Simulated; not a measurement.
A 16-atom cell of Ti(C,O) started in the rock salt structure, site fractions C 0.500, O 0.500, short-range order 0.00 in the first shell of the mixed sites (0 is random, a negative value favours unlike neighbours), space group Fd-3m at the end, an ordered arrangement that its symmetry holds. The mixed sublattice has 8 sites.

The mixing enthalpy is taken against the end members in the rock salt type (which need not be the stable form of TiO), relaxed in the same cell and mesh, with TiO held in the symmetric form, which may not be a minimum.

All values below come from PBE (plane waves to 420 eV, PAW). No spin–orbit coupling; the runs are not spin-polarised. Its k-point mesh 5×5×5, Fermi–Dirac width 0.05 eV.

```csv
cell,energy at zero smearing (eV)
TiC,-22018.169
TiO,-24553.528
Ti2CO,-23289.208
```

Task: Work out the mixing enthalpy per mixed site and the interaction parameter Ω of a regular solution.

Result: With x = 4/8 of the second end member, ΔH = [-23289.208 − 4/8 × (-22018.169) − 4/8 × (-24553.528)] / 8 = -420 meV against the separate end members. Ω = ΔH / x(1 − x) = -1680 meV.
